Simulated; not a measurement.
Start from CdTe in the zinc blende structure (space group F-43m, No. 216; a = 6.489 Å).

One thing is altered: cell and atoms relaxed at a pressure of 1.5 GPa.

Levels (PAW): PBEsol (420 eV, scalar-relativistic without spin-orbit coupling); HSE06+SOC (420 eV, spin-orbit coupling included).

The geometry is relaxed with PBEsol.

| Item | Result |
|---|---|
| PBEsol lowest conduction level above the VBM at special points | Γ 0.75 eV; L 1.77 eV; X 2.44 eV |
| PBEsol valence-band top at Γ | 0.00, 0.00, 0.00 eV |

### Question
Predict the lowest conduction level above the VBM at special points and valence-band top at Γ from HSE06+SOC.

### Answer
The lowest conduction level above the VBM at special points changes from Γ 0.75 eV; L 1.77 eV; X 2.44 eV to Γ 1.43 eV; L 2.38 eV; X 2.91 eV; the valence-band top at Γ (three highest Kramers pairs, from the VBM) changes from 0.00, 0.00, 0.00 eV to 0.00, 0.00, -0.95 eV. The threefold valence maximum splits by Δso ≈ 0.95 eV.

Single points use the geometry relaxed with PBEsol. Differences between runs with and without spin-orbit coupling are approximate. With Te present, leaving out spin-orbit coupling can change the band edges. The levels and masses belong to the bands next to the band gap. Load acts through the strain it causes; cell and atoms are relaxed under it. No phonon test of stability was made.
